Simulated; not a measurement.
# Effective masses and thermopower of AlAs (Imm2)

Data:

```
AlAs
1.0
   -0.02654     2.81206     2.86207
    2.81206    -0.02654     2.86207
    2.78553     2.78553     0.00000
Al As
1 1
Direct
  0.00143   0.00143   0.99857
  0.74857   0.74857   0.75143
```

Calculation: PBEsol with spin-orbit coupling, rigid bands (plane waves, PAW). Condition of this run: uniaxial stress along [110] of 2 GPa (compression positive) (the target of the relaxation). How the cell was made: cell and atoms relaxed with PBEsol, then loaded as said.

band gap: 1.12 eV
electron conductivity mass (300 K, dilute): 0.38 (x), 0.38 (y), 0.26 (z) mₑ
hole conductivity mass (300 K, dilute): 0.33 (x), 0.33 (y), 0.60 (z) mₑ (from the diagonal of the conductivity tensor in Cartesian axes; its xy term is nearly as large as xx, so holes are much lighter along the stress axis [110] than along [1-10])
effective density of states N_c (300 K): 1.2e19 cm⁻³
effective density of states N_v (300 K): 9.5e18 cm⁻³
density-of-states mass, electrons: 0.60 mₑ
density-of-states mass, holes: 0.52 mₑ
Seebeck coefficient, n-type 1e19 cm⁻³, 300 K: -244 μV/K
best n-type power factor at 300 K for τ = 10 fs (best of x, y and z; densities from 1e16 to 1e21 cm⁻³ tried, whether or not they can be reached): 7.5 μW/(cm·K²) at 1e20 cm⁻³
Seebeck coefficient, p-type 1e19 cm⁻³, 300 K: 249 μV/K
best p-type power factor at 300 K for τ = 10 fs (best of x, y and z; densities from 1e16 to 1e21 cm⁻³ tried, whether or not they can be reached): 11.1 μW/(cm·K²) at 3e20 cm⁻³

Rigid bands; masses and Seebeck coefficients take one relaxation time τ for all states and one kind of carrier; polarons and phonon drag are left out.
